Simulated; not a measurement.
Starting geometry of a relaxation of a model of amorphous Ti20O43Al2, as a machine-learned potential (CHGNet) left it. It is a model cell: composition and starting density were chosen by hand, and all elements were melted together.

```xyz
65
Lattice="9.2536 0.0000 0.0000 0.0000 9.2536 0.0000 0.0000 0.0000 9.2536" Properties=species:S:1:pos:R:3 pbc="T T T"
Ti     6.5775     4.7470     8.1587
Ti     2.0320     3.2673     5.1844
Ti     8.6608     6.0486     0.9241
Ti     2.1778     7.9552     0.3052
Ti     6.8784     8.6863     0.0369
Ti     2.3278     3.1048     8.6372
Ti     3.9230     0.2772     8.0259
Ti     3.8200     5.4702     1.2494
Ti     4.8626     4.8161     4.0471
Ti     3.3178     1.2394     2.5694
Ti     0.1072     0.9635     7.6799
Ti     5.4878     7.7473     3.3423
Ti     7.2256     2.8787     5.5348
Ti     5.0238     2.4881     0.5603
Ti     7.6054     7.5574     6.2512
Ti     0.8928     5.6873     7.3496
Ti     8.9988     4.9756     4.0702
Ti     8.4903     2.9964     0.9093
Ti     7.6088     0.5466     3.3390
Ti     1.3568     7.8026     3.0093
O      8.1009     1.9423     6.9567
O      5.2709     6.2335     2.3736
O      3.7662     3.7461     5.1446
O      8.5349     4.7565     8.6891
O      6.8950     7.9714     4.6287
O      4.1194     8.8530     6.4121
O      2.0890     8.0918     4.7100
O      4.1406     8.9133     3.1868
O      8.2434     1.8372     2.2449
O      5.3799     0.6729     0.0029
O      1.5963     4.0159     6.9525
O      6.6308     4.4071     4.2895
O      5.0116     4.5793     0.0436
O      2.4701     6.7367     1.9438
O      7.1351     6.7904     0.4138
O      0.6860     6.8533     9.0207
O      3.8005     4.2763     2.5513
O      6.7433     8.6101     7.4714
O      6.6634     8.7297     2.1508
O      9.2470     8.7215     6.4557
O      1.4764     1.6083     6.3100
O      6.6493     1.4438     4.6241
O      6.8380     2.9517     0.2025
O      8.4863     0.1812     9.2437
O      3.0076     2.2329     0.9985
O      6.1621     3.6047     6.8663
O      5.0581     2.0179     2.3100
O      0.0507     9.2330     3.8008
O      3.8900     7.7231     9.1260
O      1.5099     4.8211     4.1314
O      1.8764     9.1515     1.8033
O      2.3658     6.5766     6.9307
O      4.4884     6.5159     4.7780
O      6.6567     6.1420     7.0264
O      0.6334     2.3985     9.0395
O      2.0570     0.1301     8.3626
O      2.2327     1.7286     3.9620
O      8.6665     4.4723     2.0703
O      8.9489     3.2988     4.8117
O      9.1106     6.7495     2.7551
O      9.0032     6.0090     5.8425
O      2.3941     4.7674     0.0610
O      3.8862     2.2308     7.9843
Al     1.1259     0.3033     5.1746
Al     3.3521     7.4224     5.7650
```

Calculation: PBE, scalar-relativistic without spin-orbit coupling (plane waves to 420 eV, PAW). Sampling: the zone centre alone; Fermi-Dirac width 0.02 eV; no spin polarisation. The cell is held.

Neighbours within Ti-Ti 3.12 Å, Ti-O 2.46 Å, Ti-Al 2.89 Å, O-O 1.58 Å, O-Al 2.24 Å, Al-Al 2.66 Å count as bonded. Two cations that share two anions don't count as bonded, nor two that share one unless they lie closer than Ti-Ti 3.04 Å, Ti-Al 2.81 Å, Al-Al 2.59 Å.

Question: What does the relaxation do?

Answer: The energy falls by 6 meV/atom in 14 steps, and the largest force component goes from 0.66 to 0.018 eV/Å. Self-consistency was reached. Stress components of up to 4.7 GPa stay. Mean coordination at one set of cut-offs (metal atoms count anions alone where O, N, F or Cl are present): Ti 5.20 to 5.10, O 2.63 to 2.56, Al 4.50 to 4.00.

Question: How do the atoms move (Å, apart from the cell's own change and a common shift)?

Answer: 
```
atom     dx     dy     dz
----  -----  -----  -----
Al64  -0.21  -0.32   0.17
O57    0.03   0.29  -0.25
Ti9   -0.18  -0.16   0.25
O22   -0.05   0.21  -0.25
O49    0.05   0.26  -0.10
O32   -0.20  -0.16   0.12
O23   -0.12  -0.11   0.19
Ti17   0.20   0.15  -0.01
O41   -0.09  -0.12  -0.20
Ti2   -0.18  -0.16  -0.02
O40   -0.15  -0.09   0.15
O38   -0.14  -0.15   0.05
O43    0.03   0.11   0.15
O46    0.06  -0.13   0.12
Ti7    0.02   0.11  -0.15
O30    0.06   0.12  -0.11
Ti20   0.14   0.05  -0.06
O42    0.14  -0.05   0.06
O27   -0.07  -0.13   0.06
O60    0.13   0.06  -0.05
O28   -0.14  -0.05   0.02
Ti4    0.05   0.08  -0.12
O50    0.12   0.08   0.03
O34    0.03   0.04  -0.14
O26   -0.03   0.06  -0.12
Ti15  -0.11  -0.08   0.02
O56   -0.01   0.07  -0.11
O63   -0.05   0.06  -0.10
O59    0.04   0.12   0.01
O54   -0.01  -0.13  -0.01
O52    0.10  -0.05   0.06
O51   -0.03   0.04  -0.12
Ti11  -0.04   0.00   0.11
O58    0.10   0.05   0.05
O25    0.00  -0.11  -0.03
O31   -0.09  -0.06   0.04
O37    0.07   0.03   0.09
Ti18   0.07   0.06   0.07
O21    0.10   0.04   0.02
O45    0.08   0.00  -0.06
Ti3    0.09   0.03  -0.03
O36    0.02   0.06  -0.07
Ti1    0.00  -0.07   0.07
O44   -0.10  -0.01   0.01
O39   -0.05   0.07   0.02
Ti5   -0.08  -0.02   0.03
O62   -0.06  -0.01   0.06
O47    0.03  -0.08  -0.01
O35    0.07   0.02   0.04
Ti12  -0.08   0.00  -0.03
O29    0.07   0.02   0.04
O55    0.03  -0.03   0.06
O61    0.05   0.05   0.03
Ti10   0.02   0.02  -0.06
Ti8    0.02  -0.03   0.05
O48    0.06  -0.02  -0.01
Ti19   0.06   0.00  -0.01
Ti16   0.05   0.00   0.01
Ti6   -0.01   0.05  -0.02
O24    0.03   0.01   0.05
O53   -0.01  -0.03  -0.04
O33   -0.04  -0.02  -0.01
Ti13   0.04   0.02   0.00
Al65   0.03  -0.03   0.00
Ti14   0.03  -0.01   0.01
```
